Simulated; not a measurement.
A periodic model of amorphous Si$_{46}$Ge$_{12}$H$_{8}$:

```xyz
66
Lattice="11.4523 0.0000 0.0000 0.0000 11.4523 0.0000 0.0000 0.0000 11.4523" Properties=species:S:1:pos:R:3 pbc="T T T"
Si     2.2630     0.9822     8.6116
Si     9.7361     7.1423     7.3995
Si    11.4014     9.9088     4.9618
Si     0.0584    11.4398     8.2921
Si     7.4962     4.2383     5.3845
Si     6.9691     5.4670     9.2218
Si     7.7445     2.4810     7.0806
Si     3.6117     9.6604     5.9720
Si     3.9332    11.2847     9.8423
Si     7.0423     1.3104    10.5317
Si     3.0156     7.2311    10.6776
Si     2.8392     3.7404     8.9205
Si     0.8348     9.2177     8.5500
Si     0.7574     9.7434     0.7005
Si    11.1478     7.7288     0.0196
Si     2.2895     8.1102     7.1131
Si     9.7521     9.4384     6.6116
Si    10.2456     8.3221     9.3703
Si     7.7370     5.9411     7.0148
Si     6.6248     7.8296     6.1624
Si     7.2151     0.2975     8.3916
Si     8.7371    11.1480    11.0790
Si     6.6461     7.6030    10.4901
Si     9.3743     6.9647     3.6452
Si     2.0927    10.7093     4.4831
Si     6.5602     9.6628     2.5289
Si     5.8389     8.4864     8.3720
Si     4.3265     2.2504     5.6658
Si     4.6781     7.8429     4.8137
Si     5.1895     4.3694     6.0552
Si    10.7027     3.0671     9.1267
Si     4.5407     8.4387     2.5036
Si    11.4428     5.5518     7.0805
Si     5.0000    10.6190     7.8002
Si     9.3356    10.5347     8.7709
Si     3.9017     7.1335     8.5148
Si     1.5653     6.4448     5.6696
Si     9.9888    10.0453     3.0285
Si     4.8926     7.0205     0.5916
Si     7.9756     8.8170     4.4134
Si     3.6468     5.7280     4.8779
Si    11.3602     1.9980     7.0427
Si     0.7536     4.8816     9.2322
Si     4.7811     4.9692     8.3074
Si     7.7577     9.1715     0.5093
Si     9.5138     8.0895     1.6208
Ge     2.8918     2.2038    10.8607
Ge     2.1072     9.1219     2.6337
Ge     1.1735     5.7855     0.0065
Ge     2.2599     2.6287     6.8309
Ge    10.6972     0.1989     1.0557
Ge     4.9622     0.8054     0.4303
Ge     0.3550     7.6701     3.9831
Ge     6.2108     0.6522     6.0368
Ge     0.3933     1.4152    10.5607
Ge     8.8743    11.1546     4.9804
Ge     2.3561     9.5448    10.4097
Ge     8.1733     3.2612     9.4181
H      5.1128     5.5778     0.9632
H      6.4957    11.1471     2.7732
H      2.2441     0.7138     4.1844
H      4.0431     2.1050     4.1952
H      9.0549     1.7993     6.7534
H     10.7689     2.1207     5.6682
H     10.7333     4.3940     6.4167
H      3.4988     5.2534     3.4563
```

Computed with PBE, scalar-relativistic without spin-orbit coupling (plane waves to 420 eV, PAW).

The cell was made by melting and quenching with the CHGNet potential and then relaxed with DFT. The hot cell started wider than the set density and was brought back towards it in steps. It is the lowest in DFT energy of 4 quenches. It is a model cell: composition and starting density were chosen by hand, and all elements were melted together. No dispersion term was used. A short ab initio anneal came between quench and relaxation. Its density started from a set value of 2.22 and ended at 2.40 g/cm³. The quench (nominally 220 K/ps over its main leg) was far faster than any real one, so the model tends to hold more defects than a real film. A cell of this size samples the disorder only roughly. The volume was free in the relaxation, at fixed shape. Stress components on the final sampling reach 0.5 GPa. On a 2×2×2 Γ-centred mesh force components of up to 0.21 eV/Å stay, since the relaxation ran on one k-point at (1/4, 1/4, 1/4).

Cut-offs for bonds: Si-Si 2.68 Å, Si-Ge 2.80 Å, Si-H 1.74 Å, Ge-Ge 2.85 Å, Ge-H 1.81 Å, H-H 0.90 Å.

### Question
Give the coordination numbers, mean bond lengths and angles.

### Answer

```
Item                                                    Value
-----------------------  ------------------------------------
Mean coordination of Si  4.11 (2 with 3, 37 with 4, 7 with 5)
Mean coordination of Ge   3.92 (3 with 3, 7 with 4, 2 with 5)
Mean coordination of H                        1.00 (8 with 1)
Mean Si-Si bond          2.393 Å (spread 0.056 Å, 71 counted)
Mean Si-Ge bond          2.511 Å (spread 0.093 Å, 39 counted)
Mean Si-H bond            1.505 Å (spread 0.005 Å, 8 counted)
Mean Ge-Ge bond           2.637 Å (spread 0.047 Å, 4 counted)
Bond angle at Si                    mean 107.1°, spread 17.6°
Bond angle at Ge                     mean 98.9°, spread 23.2°
```

### Question
Which atoms depart from the most common coordination of their element?

### Answer
Si1 has 5 (Si9 2.37 Å, Ge50 2.43 Å, Si4 2.44 Å, Ge47 2.64 Å, Ge55 2.74 Å); Si4 has 5 (Si13 2.37 Å, Si42 2.37 Å, Si35 2.40 Å, Si1 2.44 Å, Ge55 2.70 Å); Si5 has 3 (Si19 2.37 Å, Si30 2.41 Å, Si7 2.45 Å); Si7 has 5 (H63 1.51 Å, Si5 2.45 Å, Ge58 2.50 Å, Si21 2.60 Å, Ge54 2.61 Å); Si9 has 5 (Si1 2.37 Å, Si34 2.40 Å, Ge57 2.42 Å, Ge52 2.48 Å, Ge47 2.78 Å); Si21 has 5 (Si10 2.37 Å, Si35 2.47 Å, Si34 2.56 Å, Ge54 2.58 Å, Si7 2.60 Å); Si24 has 3 (Si46 2.32 Å, Si40 2.44 Å, Ge53 2.56 Å); Si34 has 5 (Si27 2.36 Å, Si9 2.40 Å, Si8 2.49 Å, Si21 2.56 Å, Ge54 2.60 Å); Si35 has 5 (Si4 2.40 Å, Si17 2.46 Å, Si22 2.46 Å, Si18 2.47 Å, Si21 2.47 Å); Ge47 has 5 (Si12 2.48 Å, Si1 2.64 Å, Ge55 2.64 Å, Ge52 2.70 Å, Si9 2.78 Å); Ge49 has 3 (Si43 2.44 Å, Si15 2.44 Å, Si11 2.47 Å); Ge52 has 3 (Si9 2.48 Å, Si10 2.53 Å, Ge47 2.70 Å); Ge55 has 5 (Si31 2.47 Å, Ge51 2.57 Å, Ge47 2.64 Å, Si4 2.70 Å, Si1 2.74 Å); Ge56 has 3 (Si38 2.51 Å, Si17 2.53 Å, Si40 2.57 Å; Si3 at 2.82 Å just beyond).
